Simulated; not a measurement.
GeSe (model structure, started from the GeS type, Pnma, No. 62, 8 atoms in the cell) was calculated with r²SCAN (PAW).

Settings: plane-wave cutoff 560 eV, 4×10×8 k mesh (along the axes of the cell as run), Fermi–Dirac smearing 0.01 eV, scalar-relativistic PAW data made under PBE.

Cell (relaxed at this level):

```yaml
crystal:
  lattice:
    - [11.18816, 0.00000, 0.00000]
    - [0.00000, 3.78612, 0.00000]
    - [0.00000, 0.00000, 4.67721]
  atoms:
    - { symbol: Ge, position: [0.12802, 0.25000, 0.12141] }
    - { symbol: Ge, position: [0.37198, 0.75000, 0.62141] }
    - { symbol: Ge, position: [0.87198, 0.75000, 0.87859] }
    - { symbol: Ge, position: [0.62802, 0.25000, 0.37859] }
    - { symbol: Se, position: [0.84962, 0.25000, 0.51466] }
    - { symbol: Se, position: [0.65038, 0.75000, 0.01466] }
    - { symbol: Se, position: [0.15038, 0.75000, 0.48534] }
    - { symbol: Se, position: [0.34962, 0.25000, 0.98534] }
```

Q: Give the computed band gap.

A: 
band gap: 1.12 eV (on the SCF k mesh)

Note: the cell has widely spaced layers and the level no dispersion term, so their spacing and the moduli can rest on weak binding.

Spin–orbit coupling is not included.

Computed values are for the static lattice.

Computing time: about 20 core-minutes (a rough figure).

A model structure was made by putting elements into a prototype or built by hand; here it ended with the formula and space group of a phase in our tables.

The program is an electronic-structure code.
